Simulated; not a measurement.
Here is the system:

```yaml
crystal:
  lattice:
    - [4.13537, 0.00000, 0.00000]
    - [0.00000, 4.13537, 0.00000]
    - [2.06769, -2.06769, 2.82260]
  atoms:
    - { symbol: Li, position: [0.75000, 0.75000, 0.50000] }
    - { symbol: Li, position: [0.25000, 0.25000, 0.50000] }
    - { symbol: S, position: [0.00000, 0.00000, 0.00000] }
```

No spin polarisation.

Computed with DFT with PBE, PAW potentials and a 420 eV plane-wave cutoff, without spin-orbit coupling. Settings: 10×10×10 k-points, 0.05 eV Fermi–Dirac smearing.

Q: What is the computed band gap?

A: 3.26 eV.

Q: What is the computed electron mass?

A: 0.61 mₑ along k, 0.36 mₑ across (at X).

Q: What gap character does the calculation give?

A: Indirect, Γ → M.

The cells carry an imposed strain or load. Masses are band curvatures over ±0.01 Å⁻¹ around the edge. Along k means along the line from Γ to the band edge. No phonon test of stability was made. The cell was made from Li2S in the anti-fluorite structure (space group Fm-3m, No. 225) by this change: biaxial strain +2.50 %, plane normal [001], relaxed out of plane.
